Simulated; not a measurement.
Starting geometry of a relaxation of a model of amorphous Si24O50 on wurtzite AlN (0001), as a relaxation without the moments of this run left it. It is a model cell: composition and starting density were chosen by hand.

```xyz
218
Lattice="9.3908 0.0000 0.0000 0.0000 10.8435 0.0000 0.0000 0.0000 26.4743" Properties=species:S:1:pos:R:3 pbc="T T T"
Al     0.0123     1.8175     0.8965
Al     1.5323     4.6119     1.1049
Al     0.0329     7.4064     1.1412
Al     1.5929    10.0102     0.8639
Al     3.0971     1.9298     0.7817
Al     4.6907     4.6271     0.8922
Al     3.1609     7.2896     0.8623
Al     4.6711    10.1028     0.1891
Al     6.2203     1.9651     0.0398
Al     7.8582     4.5321     0.9847
Al     6.3530     7.2329     0.7021
Al     7.8652     9.9892     0.8926
Al     1.5720     0.9525     3.4391
Al     9.3729     3.6258     3.3906
Al     1.5764     6.3737     3.5150
Al     9.3761     9.1285     3.4135
Al     4.6943     0.9612     2.6989
Al     3.1290     3.6396     3.4571
Al     4.6990     6.3804     3.3258
Al     3.0955     9.0658     3.3554
Al     7.8152     0.9198     3.4410
Al     6.2312     3.6960     3.3876
Al     7.8138     6.3768     3.4774
Al     6.2569     9.0489     3.3788
Al     0.0009     1.8096     5.9330
Al     1.5473     4.5030     5.9314
Al     9.3754     7.2456     5.9356
Al     1.5626     9.9439     5.9139
Al     3.1360     1.8046     5.9065
Al     4.6833     4.5373     5.9136
Al     3.1348     7.2324     5.9243
Al     4.6805     9.9231     5.8488
Al     6.2496     1.8195     5.8561
Al     7.8158     4.5156     5.9217
Al     6.2363     7.2224     5.9321
Al     7.8040     9.9313     5.9230
Al     1.5676     0.8695     8.4210
Al     9.3641     3.5834     8.4382
Al     1.5487     6.2853     8.4179
Al     9.3796     9.0038     8.4098
Al     4.6779     0.8558     8.3917
Al     3.1139     3.5779     8.4329
Al     4.6772     6.2900     8.4497
Al     3.1240     9.0055     8.4180
Al     7.8030     0.8710     8.3874
Al     6.2273     3.5762     8.4121
Al     7.7912     6.2856     8.4336
Al     6.2197     8.9937     8.4240
Al     9.3833     1.7262    10.8726
Al     1.5336     4.4419    10.9414
Al     9.3501     7.1537    10.8883
Al     1.5619     9.8736    10.9109
Al     3.1347     1.7477    10.9775
Al     4.6565     4.4537    10.9616
Al     3.1023     7.1733    10.9192
Al     4.6618     9.8915    10.9851
Al     6.2158     1.7046    10.8823
Al     7.7450     4.4279    10.9479
Al     6.2221     7.1636    10.9856
Al     7.7938     9.8594    10.8497
Al     1.5873     0.7962    13.3693
Al     9.2903     3.4918    13.3595
Al     1.4957     6.2493    13.3080
Al     9.3642     8.9457    13.3180
Al     4.6200     0.8321    13.7368
Al     3.0749     3.5708    13.5485
Al     4.6226     6.2466    13.4792
Al     3.0947     8.9648    13.5048
Al     7.8065     0.7776    13.2045
Al     6.0868     3.3459    13.4221
Al     7.7939     6.1845    13.4491
Al     6.2242     8.9909    13.4338
N      1.6184     0.9482    26.4577
N      0.0384     3.6253     0.7121
N      1.4627     6.4166     0.3635
N      0.0386     9.1162     0.5583
N      4.7390     1.0488     0.7253
N      3.0356     3.7950     0.2317
N      4.7309     6.4016     0.4338
N      3.1807     9.1184     0.5722
N      7.9019     0.9178     0.2248
N      6.2590     3.6986     0.6176
N      8.1658     6.2634     0.1633
N      6.4069     9.0393     0.1031
N      9.3828     1.7852     2.8184
N      1.5762     4.5830     2.9515
N      0.0002     7.2785     2.9763
N      1.5550    10.0333     2.8192
N      3.0224     1.9064     2.7061
N      4.6413     4.5568     2.8248
N      3.0892     7.2477     2.8116
N      4.6718     9.9558     2.9286
N      6.2577     1.8785     3.0533
N      7.8205     4.6002     2.9004
N      6.3229     7.2652     2.6987
N      7.7810     9.9921     2.8076
N      1.5665     0.9172     5.3354
N      9.3761     3.6049     5.3246
N      1.5569     6.3291     5.3987
N      9.3787     9.0608     5.3356
N      4.6968     0.8935     5.3738
N      3.1243     3.6123     5.3477
N      4.6914     6.3420     5.2791
N      3.0995     9.0237     5.3008
N      7.8361     0.8991     5.3515
N      6.2450     3.6481     5.3327
N      7.8082     6.3379     5.3700
N      6.2589     9.0132     5.3006
N      9.3850     1.7777     7.8461
N      1.5421     4.4763     7.8468
N      9.3649     7.1954     7.8513
N      1.5548     9.9113     7.8278
N      3.1207     1.7803     7.8234
N      4.6687     4.4990     7.8325
N      3.1206     7.1963     7.8423
N      4.6776     9.8984     7.7909
N      6.2414     1.7794     7.8056
N      7.8041     4.4835     7.8419
N      6.2318     7.1928     7.8394
N      7.7968     9.8968     7.8368
N      1.5727     0.8452    10.3369
N      9.3445     3.5552    10.3638
N      1.5370     6.2499    10.3380
N      9.3820     8.9704    10.3174
N      4.6542     0.8259    10.3087
N      3.0990     3.5496    10.3561
N      4.6723     6.2596    10.3640
N      3.1190     8.9773    10.3293
N      7.8090     0.8369    10.2976
N      6.2009     3.5317    10.3307
N      7.7715     6.2471    10.3581
N      6.2106     8.9608    10.3422
N      0.0056     1.6727    12.7910
N      1.4856     4.4251    12.8825
N      9.3298     7.1326    12.7915
N      1.5553     9.8589    12.8293
N      3.1116     1.7606    12.9157
N      4.6430     4.4390    12.8849
N      3.0710     7.1468    12.8122
N      4.6501     9.8724    12.9030
N      6.2284     1.6011    12.7659
N      7.6764     4.3548    12.8798
N      6.2239     7.1417    12.9471
N      7.7981     9.8320    12.7323
Si     3.3755     6.8656    18.8239
Si     2.7156     0.5230    16.4478
Si     1.5273     1.2191    24.6683
Si     7.8960     9.8670    15.6538
Si     2.9630     7.0969    15.7623
Si     9.0251     4.7157    18.6367
Si     6.3548     3.3412    18.4878
Si     3.4203     5.6440    22.7767
Si     6.0226     7.4994    19.8831
Si     5.1244     8.3712    22.5026
Si     7.8970     0.9891    24.9192
Si     0.0503     6.1382    16.1369
Si     6.3048     9.4719    24.8590
Si     8.4586     8.4858    18.0543
Si     2.4794     4.0309    25.0587
Si     4.7714     4.8051    20.3106
Si     0.6889     7.3441    20.1244
Si     0.2526     6.0490    25.5731
Si     9.3310     1.7095    15.7225
Si     1.3085    10.3846    19.3420
Si     4.2816     2.8919    16.1430
Si     2.5232     9.9455    22.4074
Si     8.8800     1.8984    18.8004
Si     0.9305     7.3059    22.9206
O      6.0814     8.4541    21.1775
O      0.3565     4.9268    17.1984
O      0.0314     7.6101    21.5720
O      3.5385     4.9877    24.2582
O      0.1184     0.6270    19.6086
O      5.9494     5.9522    20.4038
O      0.0655     7.0402    24.2626
O      6.6468     1.9959    24.7498
O      8.0847     0.6837    15.1946
O      5.2837     2.3568    14.9188
O      6.1254     8.2652    23.7744
O      2.8011     8.5865    15.2204
O      2.1203     0.2540    23.4702
O      7.2484     1.9645    18.6919
O      6.4574     9.3751    15.1713
O      4.6991     7.8007    18.9703
O      7.6247    10.3128    24.3471
O      2.0900    10.5606    17.8848
O      9.1780     9.1148    15.0653
O      3.7354     0.1117    15.2726
O      2.3955     2.5719    24.3593
O      3.9744     4.5583    21.6984
O      3.1434     3.7086    15.3371
O      4.2639     6.9977    22.5625
O      7.3265     7.8265    18.9728
O      8.1999     5.9794    15.1643
O      9.1558     3.1449    15.0945
O      2.0527    10.2031    20.7863
O      0.9475     4.6844    24.9136
O      5.3845     3.5071    17.2066
O      4.9225    10.3070    24.9102
O      8.0202     9.8463    17.3184
O      0.3298     8.8467    19.2096
O      0.0911     3.3176    19.3688
O      1.8437     6.0068    22.5186
O      9.3414     1.4635    24.3139
O      3.4181     1.8363    17.1193
O      2.7266     7.0218    17.3755
O      0.0478     1.7108    17.3074
O      1.8330     8.6299    23.0693
O      9.1977     7.4195    17.1371
O      1.4733     6.3274    15.2316
O      5.4574     3.4186    19.8503
O      2.2903     7.3806    19.9567
O      3.7099     5.3126    19.1637
O      1.3735     0.8981    15.3574
O      0.0225     5.9932    19.5772
O      4.1158     9.6463    22.3227
O      4.2703     6.3315    15.2329
O      7.4138     4.6002    18.4022
```

Method: PBE, scalar-relativistic without spin-orbit coupling (plane waves to 420 eV, PAW). Sampling: a 2×1×1 Γ-centred mesh; Fermi-Dirac width 0.01 eV; collinear spin, started from moments on atoms (at the end a net moment of 0.0 μB, with unpaired spins of both signs, a broken-symmetry state; no other order was tried). The cell may change along c alone.

Bonds are counted up to Al-Al 2.66 Å, Al-N 2.22 Å, Al-Si 2.55 Å, Al-O 2.24 Å, N-N 1.70 Å, N-Si 2.18 Å, N-O 1.64 Å, Si-Si 2.60 Å, Si-O 2.00 Å, O-O 1.58 Å. Two cations that share two anions don't count as bonded, nor two that share one unless they lie closer than Al-Al 2.59 Å, Al-Si 2.48 Å, Si-Si 2.38 Å.

What does the relaxation do?

The energy falls by 0 meV/atom in 12 steps, and the largest force component goes from 0.29 to 0.014 eV/Å. Self-consistency was reached. The volume changes by -0.0 %, to 2695.2 Å³ (the energy change holds a step of up to some meV/atom where a fresh plane-wave basis is taken at the new cell). Stress components of up to 1.6 GPa stay. Mean coordination at one set of cut-offs (metal atoms count anions alone where O, N, F or Cl are present; crystal and film together): Al 4.01 to 4.01, N 3.89 to 3.89, Si 4.00 to 4.00, O 2.10 to 2.10.

Which 6 atoms move most, and how (Å, apart from the cell's own change and a common shift)?


```tsv
atom	dx	dy	dz
N92	0.01	-0.03	-0.10
O197	-0.05	-0.04	0.08
N82	0.00	0.01	-0.06
O172	-0.04	0.02	0.01
Al9	-0.01	0.02	-0.04
Al1	0.00	-0.05	-0.02
```
